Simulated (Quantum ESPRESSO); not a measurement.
Input and output of a self-consistent single point for WSi2 (P1, 3 atoms in the cell) (Quantum ESPRESSO).

Level of theory: PBE, GBRV 1.5 ultrasoft (PBE) pseudopotentials (plane waves; Quantum ESPRESSO).

The change in words: lattice scaled by 0.98. Reference geometry:
```
CELL_PARAMETERS angstrom
     -1.60500     1.60500     3.91500
      1.60500    -1.60500     3.91500
      1.60500     1.60500    -3.91500
ATOMIC_POSITIONS crystal
  Si 0.66697 0.68321 0.02534
  Si 0.36399 0.30300 0.97961
  W  0.96903 0.01378 0.99505
```

Reference input (self-consistent single point, DFT, PBE, plane waves, GBRV 1.5 ultrasoft (PBE) pseudopotentials): ecutwfc = 40 Ry; ecutrho = 320 Ry; occupations = smearing; smearing = gaussian; degauss = 0.0099958 Ry; potentials = {Si: si_pbe_v1.uspp.F.UPF, W: w_pbe_v1.2.uspp.F.UPF}; K_POINTS = automatic 7 7 9 0 0 0; conv_thr = 1e-10 Ry; mixing_beta = 0.5. This run's input differs from it in these lines:

```diff
@@ -32,5 +32,5 @@
 CELL_PARAMETERS angstrom
-  -1.6050000000     1.6050000000     3.9150000000
-   1.6050000000    -1.6050000000     3.9150000000
-   1.6050000000     1.6050000000    -3.9150000000
+  -1.5729000000     1.5729000000     3.8367000000
+   1.5729000000    -1.5729000000     3.8367000000
+   1.5729000000     1.5729000000    -3.8367000000
```

Output, abridged:

```
     Self-consistent Calculation

     iteration #  1     ecut=    40.00 Ry     beta= 0.50

     Threshold (ethr) on eigenvalues was too large:
     Diagonalizing with lowered threshold

     negative rho (up, down):  6.429E-02 0.000E+00

     total energy              =    -178.35216966 Ry
     estimated scf accuracy    <       0.05347007 Ry

     iteration #  2     ecut=    40.00 Ry     beta= 0.50

     negative rho (up, down):  6.588E-02 0.000E+00

     total energy              =    -178.35520145 Ry
     estimated scf accuracy    <       0.00669407 Ry

     iteration #  3     ecut=    40.00 Ry     beta= 0.50

     negative rho (up, down):  6.649E-02 0.000E+00

     total energy              =    -178.35573106 Ry
     estimated scf accuracy    <       0.00066101 Ry

   [... 5 blocks of this kind left out ...]

     iteration #  9     ecut=    40.00 Ry     beta= 0.50

     negative rho (up, down):  6.651E-02 0.000E+00

     total energy              =    -178.35584351 Ry
     estimated scf accuracy    <          2.5E-10 Ry

     iteration # 10     ecut=    40.00 Ry     beta= 0.50

     negative rho (up, down):  6.651E-02 0.000E+00
     End of self-consistent calculation

     Number of k-points >= 100: set verbosity='high' to print the bands.

     the Fermi energy is    17.9353 ev

!    total energy              =    -178.35584351 Ry
     estimated scf accuracy    <          3.4E-12 Ry
     smearing contrib. (-TS)   =      -0.00010126 Ry
     internal energy E=F+TS    =    -178.35574225 Ry

     convergence has been achieved in  10 iterations

     negative rho (up, down):  6.651E-02 0.000E+00

     Forces acting on atoms (cartesian axes, Ry/au):

     atom    1 type  1   force =    -0.02374649   -0.01594411    0.02404503
     atom    2 type  1   force =     0.09834127   -0.06654055   -0.09652846
     atom    3 type  2   force =    -0.07459479    0.08248467    0.07248344

     Total force =     0.205997     Total SCF correction =     0.000004

     negative rho (up, down):  6.651E-02 0.000E+00
          total   stress  (Ry/bohr**3)                   (kbar)     P=      252.35
   0.00163818  -0.00033645  -0.00035081          240.98      -49.49      -51.61
  -0.00033645   0.00173210   0.00021024          -49.49      254.80       30.93
  -0.00035081   0.00021024   0.00177602          -51.61       30.93      261.26

   JOB DONE.
```

The run converged in 10 iterations. Against the reference run the free energy goes up by 87.3 meV/atom, the pressure goes from 8.09 to 25.23 GPa and the largest force goes from 3.205 to 3.934 eV/Å.

The starting cell has typed, rounded lattice constants, without a prior relaxation at this level. Its atoms were displaced at random from the sites of space group no. 139. For this run, on top of that: lattice scaled by 0.98. Spin polarisation is off. With a pressure of about 25 GPa the cell is away from its equilibrium volume at this level. Forces in this geometry exceed 1 eV/Å.

Cost on one core of a shared machine: roughly 5 min.
